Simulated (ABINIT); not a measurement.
ABINIT run on CuI (F-43m, 2 atoms in the cell): self-consistent single point

Level of theory: LDA (PW92), PAW (JTH v2.0 LDA PAW) (plane waves; ABINIT 10.0.3).

This input was run:

```
# CuI, JTH v2.0 LDA PAW
pp_dirpath "./"
pseudos "Cu.LDA_PW-JTH.xml, I.LDA_PW-JTH.xml"
acell 4.3661227443 4.3661227443 4.3661227443 Angstrom
rprim
        -0.0000000000    0.7071067812    0.7071067812
         0.7071067812   -0.0000000000    0.7071067812
         0.7071067812    0.7071067812   -0.0000000000
natom 2
ntypat 2
znucl 29 53
typat 1 2
xred
         0.0000000000    0.0000000000    0.0000000000
         0.2500000000    0.2500000000    0.2500000000
ecut 60 Ry
pawecutdg 120 Ry
pawxcdev 0
ixc 7
occopt 3
tsmear 0.00073499
nband 18
kptopt 1
ngkpt 6 6 6
nshiftk 1
shiftk 0 0 0
nstep 50
tolvrs 1.0e-11
prtwf 0
prtden 0
enunit 2
```

Output (repeated stretches shortened):

```
 Symmetries : space group F-4 3 m (#216); Bravais cF (face-center cubic)

 -outvars: echo values of preprocessed input variables --------
            acell      8.2507762493E+00  8.2507762493E+00  8.2507762493E+00 Bohr
             ecut      3.00000000E+01 Hartree
           enunit           2
              ixc           7
         kptrlatt        6    0    0      0    6    0      0    0    6
          kptrlen      4.95046575E+01
            natom           2
            nband          18
            ngfft          45      45      45
          ngfftdg          60      60      60
             nkpt          16
            nstep          50
             nsym          24
           ntypat           2
           occopt           3
        pawecutdg      6.00000000E+01 Hartree
         pawxcdev           0
            rprim     -0.0000000000E+00  7.0710678120E-01  7.0710678120E-01
                       7.0710678120E-01 -0.0000000000E+00  7.0710678120E-01
                       7.0710678120E-01  7.0710678120E-01 -0.0000000000E+00
          spgroup         216
           tolvrs      1.00000000E-11
           tsmear      7.34990000E-04 Hartree
            typat      1  2
           useylm           1
             xred      0.0000000000E+00  0.0000000000E+00  0.0000000000E+00
                       2.5000000000E-01  2.5000000000E-01  2.5000000000E-01
            znucl       29.00000   53.00000

== DATASET  1 ==================================================================

 Exchange-correlation functional for the present dataset will be:
  LDA: Perdew-Wang 92 LSD fit to Ceperley-Alder data - ixc=7
 Citation for XC functional:
  J.P.Perdew and Y.Wang, PRB 45, 13244 (1992)

 Real(R)+Recip(G) space primitive vectors, cartesian coordinates (Bohr,Bohr^-1):
 R(1)=  0.0000000  5.8341798  5.8341798  G(1)= -0.0857018  0.0857018  0.0857018
 R(2)=  5.8341798  0.0000000  5.8341798  G(2)=  0.0857018 -0.0857018  0.0857018
 R(3)=  5.8341798  5.8341798  0.0000000  G(3)=  0.0857018  0.0857018 -0.0857018
 Unit cell volume ucvol=  3.9716359E+02 bohr^3
 Angles (23,13,12)=  6.00000000E+01  6.00000000E+01  6.00000000E+01 degrees

 Coarse grid specifications (used for wave-functions):

 getcut: wavevector=  0.0000  0.0000  0.0000  ngfft=  45  45  45
         ecut(hartree)=     30.000   => boxcut(ratio)=   2.16288

 Fine grid specifications (used for densities):

 getcut: wavevector=  0.0000  0.0000  0.0000  ngfft=  60  60  60
         ecut(hartree)=     60.000   => boxcut(ratio)=   2.08553

   3.07644785E+03                                ecore*ucvol(ha*bohr**3)

_setup2: Arith. and geom. avg. npw (full set) are    3116.681    3116.654

--- !BeginCycle
solver: {iscf: 17, nstep: 50, nline: 4, wfoptalg: 10, }
tolerances: {tolvrs: 1.00E-11, }
...

     iter   Etot(hartree)      deltaE(h)  residm     nres2
 ETOT  1  -205.76526356924    -2.058E+02 3.018E+01 1.798E+01
 ETOT  2  -210.04491274895    -4.280E+00 1.644E-01 1.370E+02
 ETOT  3  -209.91794596005     1.270E-01 4.200E-02 7.837E+00
 ETOT  4  -209.89850821135     1.944E-02 4.001E-02 3.117E+00
 ETOT  5  -209.88918975906     9.318E-03 1.936E-03 7.308E-01
 ETOT  6  -209.88639647956     2.793E-03 5.920E-04 4.523E-02
   [... 8 lines left out ...]
 ETOT 15  -209.88632185307     1.469E-11 2.598E-06 3.853E-09
 ETOT 16  -209.88632185307    -8.384E-12 3.199E-07 3.366E-09
 ETOT 17  -209.88632185307     6.168E-12 7.991E-07 4.634E-11
 ETOT 18  -209.88632185307     2.217E-12 9.903E-08 6.179E-11
 ETOT 19  -209.88632185307    -4.974E-12 2.466E-07 7.164E-12

 At SCF step   19       nres2   =  7.16E-12 < tolvrs=  1.00E-11 =>converged.

 Cartesian components of stress tensor (hartree/bohr^3)
  sigma(1 1)=  1.92807925E-04  sigma(3 2)=  0.00000000E+00
  sigma(2 2)=  1.92807925E-04  sigma(3 1)=  0.00000000E+00
  sigma(3 3)=  1.92807925E-04  sigma(2 1)=  0.00000000E+00

 ----iterations are completed or convergence reached----

 reduced coordinates (array xred) for    2 atoms
       0.000000000000      0.000000000000      0.000000000000
       0.250000000000      0.250000000000      0.250000000000
 cartesian forces (eV/Angstrom) at end:
    1     -0.00000000000000    -0.00000000000000    -0.00000000000000
    2     -0.00000000000000    -0.00000000000000    -0.00000000000000
 frms,max,avg= 0.0000000E+00 0.0000000E+00   0.000E+00  0.000E+00  0.000E+00 e/A
 length scales=  8.250776249290  8.250776249290  8.250776249290 bohr
              =  4.366122744300  4.366122744300  4.366122744300 angstroms
 Fermi (or HOMO) energy (hartree) =  -0.05353   Average Vxc (hartree)=  -0.32863
 Eigenvalues (hartree) for nkpt=  16  k points:
 kpt#   1, nband= 18, wtk=  0.00463, kpt=  0.0000  0.0000  0.0000 (reduced coord)
  -4.12909   -2.58043   -2.58043   -2.58043   -0.57593   -0.19371   -0.19371   -0.19371
  -0.13035   -0.13035   -0.06866   -0.06866   -0.06866   -0.03921    0.11234    0.11234
   0.11234    0.23086
      occupation numbers for kpt#   1
   2.00000    2.00000    2.00000    2.00000    2.00000    2.00000    2.00000    2.00000
   2.00000    2.00000    2.00000    2.00000    2.00000    0.00000    0.00000    0.00000
   0.00000    0.00000
 prteigrs : prtvol=0 or 1, do not print more k-points.

 Fermi (or HOMO) energy (eV) =  -1.45660   Average Vxc (eV)=  -8.94255
 Eigenvalues (   eV  ) for nkpt=  16  k points:
 kpt#   1, nband= 18, wtk=  0.00463, kpt=  0.0000  0.0000  0.0000 (reduced coord)
-112.35839  -70.21694  -70.21694  -70.21694  -15.67177   -5.27105   -5.27105   -5.27105
  -3.54694   -3.54694   -1.86844   -1.86844   -1.86844   -1.06693    3.05682    3.05682
   3.05682    6.28202
 prteigrs : prtvol=0 or 1, do not print more k-points.

--- !EnergyTerms
comment             : Components of total free energy in Hartree
kinetic             :  1.45933852519637E+01
hartree             :  7.64565760073119E+01
xc                  : -6.93186985797118E+00
Ewald energy        : -8.96916309249364E+01
psp_core            :  7.74604697917525E+00
local_psp           : -1.78869948578639E+02
spherical_terms     : -3.31888808169783E+01
internal            : -2.09886321940074E+02
'-kT*entropy'       : -9.83720130496339E-13
total_energy        : -2.09886321940075E+02
total_energy_eV     : -5.71129727327493E+03
...

-Cartesian components of stress tensor (GPa)         [Pressure= -5.6726E+00 GPa]
- sigma(1 1)=  5.67260403E+00  sigma(3 2)=  0.00000000E+00
- sigma(2 2)=  5.67260403E+00  sigma(3 1)=  0.00000000E+00
- sigma(3 3)=  5.67260403E+00  sigma(2 1)=  0.00000000E+00

 Calculation completed.
```

The run converged in 19 iterations.

The starting cell has typed, rounded lattice constants, without a prior relaxation at this level. Its lattice was rescaled by a random factor within 2.5 % of one. With a pressure of about -6 GPa the cell is away from its equilibrium volume at this level.

Cost on one core of a shared machine: roughly 50 s.
